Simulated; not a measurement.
Time series of an NVE run of WS2 (2H layers), cell W32S64, begun in the crystal structure [in the run: it stayed crystalline; density 7.58 g/cm³, volume +3 % from the start crystal's; under uneven stress (diagonal components 1.1 GPa apart)]. Computed with PBE + D3(BJ) (plane waves, PAW). Free energies are counted from the first row's. On the run's last frame a denser k-mesh moved the forces by 0.033 eV/Å rms, the static pressure by -0.40 GPa and the free energy by -18 meV/atom, which is about how far such values are converged.

```csv
t (fs),F − F0 (eV),E_kin (eV),P (GPa),gap at the supercell's Γ (eV)
0.0,0.000,16.082,0.15,0.78
24.0,2.464,13.625,0.02,0.69
48.0,0.103,15.974,0.79,0.72
72.0,2.511,13.576,0.96,0.82
96.0,0.245,15.836,-0.64,0.86
120.0,2.653,13.437,1.05,0.77
144.0,-0.380,16.458,0.36,0.79
168.0,1.033,15.052,0.21,0.78
192.0,-0.215,16.296,0.31,0.86
216.0,2.947,13.143,0.79,0.80
240.0,1.430,14.651,0.39,0.69
264.0,2.409,13.676,0.80,0.70
288.0,-0.429,16.510,-0.19,0.85
312.0,1.788,14.302,1.05,0.82
336.0,-0.266,16.341,0.51,0.83
360.0,3.104,12.986,-0.23,0.74
384.0,-0.301,16.379,0.45,0.87
408.0,1.329,14.759,1.50,0.81
432.0,0.450,15.630,-0.72,0.77
456.0,1.808,14.277,-0.03,0.71
480.0,0.757,15.327,1.36,0.82
504.0,1.935,14.152,0.48,0.81
528.0,0.939,15.143,-0.51,0.81
552.0,1.392,14.691,0.73,0.78
576.0,0.228,15.856,0.85,0.80
600.0,1.141,14.945,0.20,0.85
624.0,0.870,15.216,-0.38,0.78
648.0,1.873,14.212,0.92,0.72
672.0,1.060,15.020,0.91,0.78
696.0,1.722,14.364,-0.12,0.84
720.0,0.362,15.718,0.14,0.81
744.0,2.061,14.029,1.11,0.78
768.0,-0.525,16.602,-0.17,0.84
792.0,1.880,14.208,0.62,0.79
816.0,1.134,14.951,0.42,0.80
840.0,1.750,14.335,0.30,0.80
864.0,1.781,14.305,0.59,0.65
888.0,-0.094,16.175,0.29,0.78
912.0,1.868,14.218,0.56,0.83
936.0,-0.452,16.529,-0.14,0.75
960.0,3.459,12.633,1.14,0.77
984.0,-0.949,17.027,-0.19,0.78
1008.0,2.453,13.636,0.76,0.83
1032.0,0.141,15.934,0.55,0.84
1056.0,2.461,13.627,0.40,0.67
1080.0,0.859,15.223,-0.04,0.78
1104.0,0.770,15.315,0.86,0.82
1128.0,1.229,14.854,0.77,0.84
1152.0,0.737,15.343,-0.62,0.75
1176.0,1.768,14.320,0.71,0.71
1200.0,-0.404,16.481,1.06,0.85
1224.0,2.610,13.478,-0.07,0.78
1248.0,0.562,15.517,-0.41,0.72
1272.0,1.921,14.166,1.59,0.73
1296.0,-0.029,16.108,-0.09,0.88
1320.0,1.548,14.539,-0.05,0.87
1344.0,2.048,14.039,0.95,0.74
1368.0,0.492,15.588,0.34,0.79
1392.0,1.016,15.069,0.10,0.75
1416.0,0.284,15.798,0.37,0.87
1440.0,1.560,14.525,0.87,0.79
1464.0,1.576,14.508,0.08,0.75
1488.0,1.188,14.898,0.12,0.76
1512.0,1.324,14.761,1.10,0.82
1536.0,1.277,14.809,0.18,0.74
1560.0,1.940,14.145,-0.03,0.83
1584.0,-0.739,16.816,0.59,0.79
1608.0,1.632,14.455,0.83,0.78
1632.0,0.830,15.253,-0.57,0.89
1656.0,2.001,14.085,0.79,0.77
1680.0,0.436,15.643,1.03,0.77
```

### Question
Estimate the mean temperature and pressure of the run and judge its energy conservation.

### Answer
With 3N − 3 = 285 degrees of freedom, T = 2⟨E_kin⟩/((3N − 3)k_B) = 1217 ± 2 K over all steps; mean pressure 0.40 ± 0.01 GPa; F + E_kin drifts by 0.00 meV/atom per ps, negligible against the kinetic energy. The gap at the supercell's Γ point averages 0.79 eV.
